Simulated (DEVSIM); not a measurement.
## Schottky contact on n-type In0.49Ga0.51P

Structure: Schottky contact on n-type In0.49Ga0.51P, at 350 K.

| layer (left to right) | material | thickness (μm) | Nd (cm⁻³) | τn (s) | τp (s) |
|---|---|---|---|---|---|
| 1 | In0.49Ga0.51P | 1.40 | 3.8e15 | 8.4e-10 | 8.4e-10 |

Left contact: Schottky, work function 5.31 eV, emission velocity 2e6 cm/s. Right contact: ohmic. Voltage is applied to the left contact. Recombination: SRH at mid-gap. Mobility is μmin + (μ − μmin)/(1 + (N/Nref)^α).

This is a model device: material constants are rounded textbook-type values typed into the input, and sizes, dopings and lifetimes were drawn at random. Values at 300 K; Nc and Nv go as T^1.5, mobilities as T to minus their exponent, the gap by Varshni's rule with the affinity fixed.

| parameter | In0.49Ga0.51P |
|---|---|
| gap (eV) | 1.89 |
| affinity (eV) | 4 |
| permittivity | 11.8 |
| Nc (cm⁻³) | 9e17 |
| Nv (cm⁻³) | 1.3e19 |
| μn (cm²/Vs) | 1500 |
| μp (cm²/Vs) | 80 |
| μn,min | 400 |
| μp,min | 15 |
| Nref,n | 2e16 |
| Nref,p | 1.5e17 |
| αn | 0.7 |
| αp | 0.8 |
| T exponent of μn | 1.66 |
| T exponent of μp | 2 |
| Varshni α (eV/K) | 0.0005 |
| Varshni β (K) | 250 |

DEVSIM, 1D drift-diffusion, Boltzmann statistics, complete ionisation; no tunnelling, impact ionisation, image-force lowering or self-heating. Metal contacts follow the ideal Schottky-Mott rule: no Fermi-level pinning, no interface dipoles.

```json
{
  "potential_step_across_the_device_at_zero_bias": "1.138 V",
  "largest_field_in_the_device_at_zero_bias": "36000 V/cm",
  "Dark forward voltage at 1 A/cm²": "0.929 V",
  "Dark forward voltage at 100 A/cm²": "1.095 V"
}
```

Dark reverse current:

```json
[
 {"V (V)": "-0.20", "J (A/cm²)": "-1.1e-10"},
 {"V (V)": "-0.50", "J (A/cm²)": "-2.3e-10"},
 {"V (V)": "-1.00", "J (A/cm²)": "-4.1e-10"},
 {"V (V)": "-1.50", "J (A/cm²)": "-5.6e-10"},
 {"V (V)": "-2.00", "J (A/cm²)": "-6.9e-10"},
 {"V (V)": "-3.00", "J (A/cm²)": "-9.2e-10"},
 {"V (V)": "-4.00", "J (A/cm²)": "-1.1e-9"},
 {"V (V)": "-5.00", "J (A/cm²)": "-1.3e-9"},
 {"V (V)": "-6.50", "J (A/cm²)": "-1.5e-9"},
 {"V (V)": "-8.00", "J (A/cm²)": "-1.6e-9"},
 {"V (V)": "-10.00", "J (A/cm²)": "-1.7e-9"}
]
```

Small-signal capacitance in reverse bias (quasi-static):

| V (V) | C (nF/cm²) |
|---|---|
| -0.2 | 15.6 |
| -0.5 | 14.1 |
| -1 | 12.3 |
| -1.5 | 11.0 |
| -2 | 10.1 |
| -3 | 8.80 |
| -4 | 7.95 |
| -5 | 7.57 |
| -6.5 | 7.48 |
| -8 | 7.47 |
| -10 | 7.46 |
